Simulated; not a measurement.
Input:

End structure of C on the 1x1 (101) (indexed on the two-atom tetragonal cell) surface of TiAl (cut with top plane Al + Ti), one in a 2x1 cell, started at the site 'top Al':

```xyz
17
Lattice="5.6510 0.0000 0.0000 0.0000 4.9523 0.0000 0.0000 0.0000 26.0000" Properties=species:S:1:pos:R:3 pbc="T T T"
Al     0.0000     3.2727     9.4538
Al     2.8255     3.2727     9.4538
Ti     1.4127     0.8065     9.5916
Ti     4.2382     0.8065     9.5916
Al     0.0000     1.7228    11.8277
Al     2.8255     1.7228    11.8277
Ti     1.4127     4.1996    11.8549
Ti     4.2382     4.1996    11.8549
Al     0.0000     0.1187    14.1495
Al     2.8255     0.1034    14.1618
Ti     1.4036     2.6160    14.1640
Ti     4.2474     2.6160    14.1640
Al     0.0000     3.4735    16.5111
Al     2.8255     3.4647    16.5591
Ti     1.4302     0.9522    16.4996
Ti     4.2208     0.9522    16.4996
C      0.0000     5.1980    17.5426
```

Model: 17-atom slab, 7.1 Å thick at the start under the adsorbate (thin: gaps and levels are the slab's own), 5x6x1 mesh, Fermi-Dirac 0.1 eV, dipole correction, 8 atoms held, the rest relaxed; start symmetry kept, larger cells not searched; spin-polarised, no spin-orbit, no U, no dispersion correction. At the end it is bonded to Al + 2 Ti. In PBE it is, or lies within 0.03 eV of, the lowest of the starts that converged.

A negative adsorption energy means that the adsorbate is more stable on the surface than in its reference.

Question: Give the change of the step from the bottom to the top vacuum level, against the clean slab at the level PBE run with an electronic-structure code.

Answer: 0.99 eV

Question: What is the computed work function of the top face (PBE)?

Answer: 5.28 eV

Question: Give the adsorption energy against an atom of graphite at the level PBE.

Answer: 0.79 eV

Question: Give the change of the work function at the level PBE.

Answer: 0.98 eV
